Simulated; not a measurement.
A structure of (Al,Ga)N alloy cell AlGaN2 (zinc blende start) off equilibrium:

```xyz
16
Lattice="-0.0001 4.4744 4.4746 4.4744 -0.0001 4.4746 4.4743 4.4743 0.0000" Properties=species:S:1:pos:R:3 pbc="T T T"
Al     0.0000     0.0000    -0.0024
Ga     2.2372     2.2372     0.0038
Al     2.2402     0.0029     2.2368
Ga     4.4707     2.2334     2.2371
Ga     0.0036     2.2409     2.2371
Al     2.2342     4.4714     2.2368
Al     2.2372     2.2372     4.4722
Ga     4.4743     4.4743     4.4784
N      1.1188     1.0710     1.1181
N      3.3555     3.4033     1.1181
N      3.3321     1.0948     3.3797
N      5.6173     3.3800     3.3325
N      1.1422     3.3795     3.3797
N      3.3313     5.5686     3.3325
N      3.3081     3.3560     5.5927
N      5.6405     5.5927     5.5927
```

These are PBE (plane waves to 420 eV, PAW) values and carry that method's errors. Scalar-relativistic, without spin–orbit coupling. Its k-point mesh 4×4×4, Fermi–Dirac width 0.01 eV.

Question: What forces act on the atoms (eV/Å, in the order given), and what is the pressure?

Answer: 
```csv
atom,Fx,Fy,Fz
Al1,0.000,0.000,0.016
Ga2,0.000,0.000,-0.054
Al3,-0.018,-0.018,0.002
Ga4,0.058,0.058,0.003
Ga5,-0.058,-0.058,0.003
Al6,0.018,0.018,0.002
Al7,0.000,0.000,0.016
Ga8,0.000,0.000,-0.054
N9,0.015,-0.090,0.017
N10,-0.015,0.090,0.017
N11,-0.067,-0.067,0.040
N12,0.034,0.034,-0.041
N13,0.067,0.067,0.040
N14,-0.034,-0.034,-0.041
N15,-0.090,0.015,0.017
N16,0.090,-0.015,0.017
```

Pressure: 0.09 GPa.
